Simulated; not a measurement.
Subject: the surface energy of the Ag(111) slab, the mean of its two faces. Reaction: 9 Ag (fcc) → cell A.

Cell A: a slab of Ag (fcc, Fm-3m) cut along (111), 9 atoms, hexagonal cell of 2.93 Å (7.4 Å²), symmetry P-3m1, 19.1 Å thick under 16 Å of vacuum, in-plane vectors held at the crystal's; planes from bottom to top: Ag × 9; all atoms within 0.5 Å of the crystal's sites, so no reconstruction; spin state with PBE: run without spin, k-point mesh 18×18×1.
```
Ag
1.0
    2.93298     0.00000     0.00000
    1.46649     2.54003     0.00000
    0.00000     0.00000    35.15812
Ag
9
Cartesian
  1.46649   0.84668   8.03736
  2.93298   1.69335  10.41956
  0.00000   0.00000  12.79723
  1.46649   0.84668  15.18788
  2.93298   1.69335  17.57906
  0.00000   0.00000  19.97024
  1.46649   0.84668  22.36090
  2.93298   1.69335  24.73857
  0.00000   0.00000  27.12077
```

Reference: Ag (fcc, Fm-3m), 1 atom in the cell, a perfect crystal on lattice vectors that match the other cells', k-point mesh 18×18×19 on the run's own vectors.

All numbers come from an electronic-structure code, plane waves with PAW, the program's default PAW set, cutoff 420 eV, 500 eV for r2SCAN. The structures are at rest with PBE, within the held lattices; other levels are single points on them. Neutral cells; Fermi-Dirac smearing of at most 0.10 eV in the solids, energies taken to zero width. The lattices are those relaxed with PBE, so at other levels the solids can be strained, which adds to the spread. A dispersion term (D3(BJ), or D4 for r2SCAN) was computed beside these levels and is taken off wherever the name lacks it. Nuclei at rest; no vibrational terms. The structures are the rest points that the relaxations reached, not proven lowest. No correction for cell size.

Problem. Estimate the value that r2SCAN returns for this input.

Solution. 0.93 J/m², for 9 Ag (fcc) → cell A.

Problem. List the value at PBE+D3(BJ) and r2SCAN+D4 and say how far these two and r2SCAN part.

Solution. 
```tsv
Method	value (J/m²)	less r2SCAN
PBE+D3(BJ)	1.32	0.39
r2SCAN+D4	1.13	0.20
```

These three levels, which leave out PBE without dispersion, span 0.39 J/m², from r2SCAN (0.93) to PBE+D3(BJ) (1.32).
